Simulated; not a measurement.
Planar faults of Ta

In-plane lattice held at the perfect crystal's; energies per fault against the perfect crystal. Real Ta is bcc: the 3C (fcc) and 2H (hcp) crystals here are hypothetical. A negative energy means that the fault lowers the energy of the 2H stacking.

Calculation: PBE (plane waves to 420 eV, PAW). Scalar-relativistic, without spin–orbit coupling; the runs are not spin-polarised.

```json
[
 {"fault": "extrinsic fault in 3C", "layers in the cell": "10", "energy (mJ/m²)": "220", "excess height (Å)": "+0.11"},
 {"fault": "E fault in 2H", "layers in the cell": "11", "energy (mJ/m²)": "-190", "excess height (Å)": "-0.07"},
 {"fault": "I1 fault in 2H", "layers in the cell": "12", "energy (mJ/m²)": "-110", "excess height (Å)": "-0.02"},
 {"fault": "I2 fault in 2H", "layers in the cell": "14", "energy (mJ/m²)": "-145", "excess height (Å)": "-0.04"},
 {"fault": "intrinsic fault in 3C", "layers in the cell": "8", "energy (mJ/m²)": "345", "excess height (Å)": "+0.12"},
 {"fault": "twin boundary in 3C", "layers in the cell": "12", "energy (mJ/m²)": "140", "excess height (Å)": "+0.06"}
]
```
